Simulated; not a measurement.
A user runs the unnamed code on CrCuSe₂ (P1, 4 atoms in the cell) and asks whether the run is sound. The aim is a self-consistent single point with DFT, PBE, plane waves, default PAW files.

Cell that was meant: a = 6.9184 Å, b = 6.9184 Å, c = 6.9184 Å, α = 30.44°, β = 30.44°, γ = 30.44°.

Part of the input:

Unnamed-code input:
```yaml
    - { symbol: Se, position: [0.274188, 0.260105, 0.266998] }
    - { symbol: Se, position: [0.737245, 0.719179, 0.740489] }
basis:
  ecutwfc: 12.5 Ry
kpoints:
  mp_grid:
    grid: [5, 5, 5]
```

Output, abridged:

```
   [... lines left out ...]
Magnetic group: BNS 1.1 (UNI 1), of the structure as read, at distance tolerance 4.2e-5 Å
k-points: 63 of 125 (time reversal used)
Initial density: superposition of atomic densities (chi_scale 0.1, normalization cell, long waves kept (reshape's long-wave potential 0.08 eV rms))
Starting moments: Σ|m| = 3 μB on 1 of 4 sites
Initial wavefunctions: pseudopotential atomic-orbital guess
Eigensolver: davidson
Functional: x = pbe(κ = 0.804, μ = 0.2195149727645171), c = pbe(β = 0.06672455060314922)
SCF iter   1: F=—  HF=-20884.271981 eV  |F-HF|=—  |Δ(HF+E_count)|=         —  Δρ=1.45e-1 (↑1.45e-1 ↓1.32e-1)  dr2=3.29e1  dr2_m=3.60e-1  M=2.888 μB ∫|m|=2.983 μB  β_m=0.30  ethr=3.10e-3  ⟨swp⟩=5.1  Hψ=16091  notcnv=0  defer=6
Mixer restart at iter 1: flushing history
all-band conjugate gradients solve this SCF's bands
preconditioner: auto → Kerker (q_TF=auto, 2.662 Å⁻¹)
   [... lines left out ...]
SCF iter  15: F=—  HF=-20863.302615 eV  |F-HF|=—  |Δ(HF+E_count)|=   5.33e-8  S|Δr|=    0.00e0  Δρ=1.01e-5 (↑1.01e-5 ↓4.34e-6)  dr2=1.94e-7  dr2_m=7.84e-9  M=3.000 μB ∫|m|=3.260 μB  β_m=0.94  ethr=9.96e-10  ⟨swp⟩=1.1  Hψ=4847  notcnv=0  defer=359
SCF iter  16: F=-20863.302615 eV  HF=-20863.302615 eV  |F-HF|=8.92e-9  |Δ(HF+E_count)|=   3.27e-8  S|Δr|=    0.00e0  Δρ=2.30e-6 (↑2.30e-6 ↓1.69e-6)  dr2=1.57e-8  dr2_m=3.06e-10  M=3.000 μB ∫|m|=3.260 μB  ethr=1.54e-10  ⟨swp⟩=7.9  Hψ=15486  notcnv=0
SCF 1 converged in 16 iterations: F = -20863.302615 eV  dr2 = 1.57e-8
WARN: on these k-points the computed levels leave a gap of 0.1047 eV at the electron count, 2.1 widths of the cold smearing (0.0503 eV) …
   [... lines left out ...]
Absolute magnetization: 3.2535 μB (∫|ρ↑−ρ↓|, with the PAW one-centre terms)
Free energy (F): -20863.302615 eV
Fermi energy:    10.592495 eV
   [... lines left out ...]
  atom   4  Se    -0.37833029     0.33113932     1.21848914
--- Stress (GPa, compression-positive) ---
        2.207489       0.011114      -0.336406
        0.011114       1.746727       0.298676
       -0.336406       0.298678      -2.313269
  P = ⅓ Tr σ = 0.5470 GPa (5.470 kbar)
  The stress holds the Pulay correction. Without it, at fixed plane waves, as pw.x and ABINIT print it: P = -630.4620 GPa
```

Is this run sound? If not, what is wrong?

The run is not sound. The fault is a basis or grid far too coarse for these potentials. Far below the cutoff that the potentials were made for, the basis cannot represent the orbitals near the nuclei, and energies, forces and above all the stress go wrong. To fix it, restore the cutoff that the potentials need and check convergence. The run converged in 16 iterations without an error; against the sound input the free energy goes up by 19.5 eV/atom, the pressure goes from 2.67 to 0.55 GPa, the largest force goes from 1.848 to 1.318 eV/Å and the size of the net moment stays at 0.75 μB/atom. At a fixed set of plane waves, without the program's Pulay estimate, the pressure is -630.46 GPa against 2.62 GPa.

The sound input it was made from differs as follows (other fixes are possible):
```diff
-  ecutwfc: 12.5 Ry
+  ecutwfc: 30.9 Ry
```

With that input, the run converged in 16 iterations: free energy E − TS (on the zero of these files) -20941.4203 eV; Fermi level (on the code's own zero) 11.16 eV; pressure 2.67 GPa; largest force (vector length) 1.848 eV/Å; size of the cell's spin moment 3.00 μB (DFT, PBE, plane waves, default PAW files).

On the sound input: the starting cell was generated: these elements placed on a structure prototype, without a prior relaxation; it need not be a known phase or ordering of this composition. Its atoms were displaced at random from the sites of space group no. 166. With one magnetic atom in the cell only a parallel order is possible. Forces in this geometry exceed 1 eV/Å. The unnamed code's pressure includes its estimate of the finite-basis (Pulay) stress. Without a gap this mesh is coarse (it stands for a supercell whose shortest vector is 18 Å).
